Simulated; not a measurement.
The reference is MoSe2 in the 2H-MoS2 type structure (space group P6_3/mmc, No. 194; a = 3.2278 Å, c = 12.3469 Å; layered, stacked along the Cartesian z axis).

All numbers come from PBEsol-D3(BJ), no spin-orbit coupling.

Before the change:

* **Volume per atom**: 18.57 Å³
* **Band gap**: 0.54 eV

It is then changed as follows: the layers are restacked (one layer a cell, next layer not shifted, start P-6m2; a/√3 is a third of the long diagonal of a hexagonal layer's cell, and shifts in brackets are in units of the in-plane vectors) and relaxed.

Starting cell:

```yaml
crystal:
  lattice:
    - [-1.61390, -2.79535, 0.00000]
    - [-1.61390, 2.79535, 0.00000]
    - [0.00000, 0.00000, -6.17347]
  atoms:
    - { symbol: Se, position: [0.66667, 0.33333, 0.00000] }
    - { symbol: Mo, position: [0.33333, 0.66667, 0.72941] }
    - { symbol: Se, position: [0.66667, 0.33333, 0.45882] }
```

Q: What happens to the energy relative to the base?

A: The energy goes up by 61 meV/atom.

Q: What does the calculation give for the volume per atom after the change?

A: The volume per atom increases by 1.98 Å³ to 20.55 Å³.

Q: What does the calculation give for the band gap after the change?

A: The band gap goes up by 0.51 eV (0.54 eV → 1.05 eV).

Stability against distortions was not tested.
